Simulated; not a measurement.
# Amorphous Hf18O38Sn

The cell was made by melting and quenching with the CHGNet potential and then relaxed with DFT. O atoms were pushed apart under 1.9 Å during the dynamics, to hinder bonds among them. The hot cell started wider than the set density and was brought back towards it in steps. It is the lowest in DFT energy of 2 quenches. It is a model cell: composition and starting density were chosen by hand, and all elements were melted together. No dispersion term was used.

Methods: PBE, scalar-relativistic without spin-orbit coupling; r2SCAN, scalar-relativistic without spin-orbit coupling; HSE06, scalar-relativistic without spin-orbit coupling. Geometry, pressure, stress and energy are those of the PBE run. Its sampling: a 2×2×2 Γ-centred mesh; Fermi-Dirac width 0.02 eV; no spin polarisation. Other functionals are single points at the zone centre (r2SCAN at 500 eV; exact exchange cut at the cell's faces), also without spin polarisation. At PBE the levels at the filled edge of the gap are localised (band-tail or defect states).

```json
{
 "number_of_atoms_in_the_cell": "57",
 "Density (held, not predicted)": "8.84 g/cm^3",
 "volume_per_atom": "12.98 Å³",
 "Pressure on a 2×2×2 Γ-centred mesh": "2.1 kbar",
 "Largest force and stress component on that mesh (the relaxation ran on the zone centre alone)": "0.09 eV/Å and 0.2 GPa",
 "Energy relative to HfO2 (P2_1/c) + rutile SnO2 (lowest mix at this level among the phases computed, not always the ambient ones)": "16.9 kJ/mol of atoms",
 "Level gap on a 2×2×2 Γ-centred mesh (PBE)": "3.15 eV",
 "Level gap at the zone centre (PBE)": "3.17 eV",
 "Level gap at the zone centre (r2SCAN)": "3.67 eV",
 "Level gap at the zone centre (HSE06)": "4.72 eV"
}
```

Neighbours within Hf-Hf 3.34 Å, Hf-O 2.82 Å, Hf-Sn 3.20 Å, O-O 1.58 Å, O-Sn 2.46 Å, Sn-Sn 3.06 Å count as bonded. Two cations that share two anions don't count as bonded, nor two that share one unless they lie closer than Hf-Hf 3.25 Å, Hf-Sn 3.11 Å, Sn-Sn 2.97 Å.

- Mean coordination of Hf by anions = 6.39 (11 with 6, 7 with 7)
- Mean coordination of O = 3.16 (3 with 2, 26 with 3, 9 with 4)
- Mean coordination of Sn by anions = 5.00 (1 with 5)
- Mean Hf-O bond = 2.153 Å (spread 0.145 Å, 115 counted)
- Mean O-Sn bond = 2.081 Å (spread 0.072 Å, 5 counted)

Its density started from a set value of 8.84 g/cm³. The quench (nominally 300 K/ps over its main leg) was far faster than any real one, so the model tends to hold more defects than a real film. A cell of this size samples the disorder only roughly. The volume was held where the preparation left it and the shape relaxed, at a PBE pressure of 0.2 GPa.
